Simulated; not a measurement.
Start of a relaxation of a one-dimensional SrTe body, 2 atoms a period:

```xyz
2
Lattice="11.0000 0.0000 0.0000 0.0000 11.0000 0.0000 0.0000 0.0000 6.1020" Properties=species:S:1:pos:R:3 pbc="T T T"
Sr     5.5000     5.5000     0.0000
Te     5.5000     5.5000     3.0510
```

These are PBE (plane waves to 420 eV, PAW) values and carry that method's errors. Mesh 1×1×50. No spin polarisation. Isolated but for its images some 11 Å away. A hypothetical model. Values not marked SOC lack spin–orbit coupling. Fermi–Dirac width 0.02 eV. The period is free; symmetry keeps the chain straight and evenly spaced, so bending or pairing of the atoms is not tested.

Problem. What does it relax into, and how much energy is released?

Solution. The free energy falls by 0.008 eV a period.

```xyz
2
Lattice="11.0000 0.0000 0.0000 0.0000 11.0000 0.0000 0.0000 0.0000 6.0269" Properties=species:S:1:pos:R:3 pbc="T T T"
Sr     5.5000     5.5000     0.0000
Te     5.5000     5.5000     3.0134
```
